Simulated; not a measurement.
## HfSi2, response to strain

Consider HfSi2 (space group Cmcm, No. 63; a = 3.683 Å, b = 14.598 Å, c = 3.658 Å). Axes: x, y, z lie along a, b, c of the conventional cell.

Strains are applied to the cell and any free atomic positions relax; under biaxial strain the out-of-plane vector relaxes too; under stress the whole cell relaxes.

Levels (PAW): PBE (420 eV, without spin-orbit coupling); PBEsol (420 eV, no spin-orbit coupling).

The base cell above is that of PBE; each level relaxes its own structures.

Notes on the quantities. energy relative to the base: free energy F.

```tsv
case	energy relative to the base, PBE	energy relative to the base, PBEsol
biaxial strain −4.98 %, plane normal [001], relaxed out of plane	+65 meV/atom	+67 meV/atom
biaxial strain −4.33 %, plane normal [001], relaxed out of plane	+49 meV/atom	+50 meV/atom
isotropic strain −1.21 %	+9.2 meV/atom	+9.6 meV/atom
uniaxial strain ε_xx = −5.13 %	+35 meV/atom	(withheld)
uniaxial strain ε_xx = +2.01 %	+4.7 meV/atom	(withheld)
uniaxial stress, 8 GPa compression along z	+14 meV/atom	(withheld)
tensor shear ε_xy = +1.31 %	+3.8 meV/atom	(withheld)
strain tensor (xx, yy, zz, yz, xz, xy) = (+0.11, +2.39, −1.39, +0.26, −0.56, +0.77) %	+7.7 meV/atom	+8.0 meV/atom
```

Problem. What belongs in the blanks?

Solution. 
- uniaxial strain ε_xx = −5.13 %, energy relative to the base, PBEsol: +37 meV/atom
- uniaxial strain ε_xx = +2.01 %, energy relative to the base, PBEsol: +4.9 meV/atom
- uniaxial stress, 8 GPa compression along z, energy relative to the base, PBEsol: +13 meV/atom
- tensor shear ε_xy = +1.31 %, energy relative to the base, PBEsol: +4.0 meV/atom

The two levels differ by at most about 1.7 meV/atom. They put the cases in the same order.

Without a gap, meshes like the base's 13×13×13 leave anisotropic stresses uncertain by several tenths of a GPa, and small strain energies with them. Beyond what the load breaks, stability against distortions was not tested. All final runs are without spin polarisation.
